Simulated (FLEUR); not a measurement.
## A short convergence ladder for PbI₂ (P3m1, 3 atoms in the cell)

```yaml
crystal:
  lattice:
    - [2.29140, -3.96882, 0.00000]
    - [2.29140, 3.96882, 0.00000]
    - [0.00000, 0.00000, 7.01490]
  atoms:
    - { symbol: Pb, position: [0.00000, 0.00000, 0.00713] }
    - { symbol: I, position: [0.33333, 0.66667, 0.26800] }
    - { symbol: I, position: [0.66667, 0.33333, 0.73200] }
```

Base method: PBE, all-electron FLAPW (FLEUR), scalar-relativistic valence run with FLEUR.

Base settings: Kmax = 3.8 1/bohr; GmaxXC = 15.2 1/bohr; xcFunctional = pbe; jspins = 1; l_soc = F; mode = hist; fermiSmearingEnergy = 0.00036749 Htr; mesh (inpgen div1-3) = 2 2 2; inpgen gamma flag = true; Gmax = 15.2 1/bohr.

Core times come from one kind of shared machine, to one figure; runs under 30 s give none.

**The basis cutoff**

Moved along: Gmax, GmaxXC.

The second cell is the first with its lattice scaled by 0.98.

The mesh stays at the base's, so the ladder's end is converged at best in this setting alone.

Only quantities that move along the ladder and can be compared are tabulated; the gap is left out on so coarse a mesh.

```tsv
Kmax	free energy less the last step's (meV/atom)	energy of the compressed cell less the first (meV/atom)	largest difference of a force vector from the last step's (eV/Å)	core time / last (rough)
2.25 1/bohr	2213.97	41.19	0.084	0.4
2.55 1/bohr	830.69	72.00	0.014	0.5
2.82 1/bohr	316.69	46.91	0.021	0.4
3.18 1/bohr	82.17	43.27	0.004	0.6
3.6 1/bohr	15.12	45.35	0.001	0.8
3.8 1/bohr	4.20	46.24	0.000	1
3.99 1/bohr	0.00	46.08	0.000	1
```

Coarsest Kmax that holds the energy of the compressed cell less the first within 1 meV/atom of the last step, with all finer ones: 3.6 1/bohr; the step before is off by 2.8 meV/atom.

Coarsest Kmax that holds the forces within 0.005 eV/Å of the last step, with all finer ones: 3.18 1/bohr; the step before is off by 0.021 eV/Å.

Coarsest Kmax that holds the free energy within 5 meV/atom: not settled: the last two steps still differ by 4.2 meV/atom, over half the tolerance, so the ladder does not show it.

On the base run: the starting cell has typed, rounded lattice constants, without a prior relaxation at this level. Its lattice was rescaled by up to half a per cent. One atom was moved a little off its site on purpose. Values depend on the basis (sphere radii, cutoffs, local orbitals), which need not be converged.
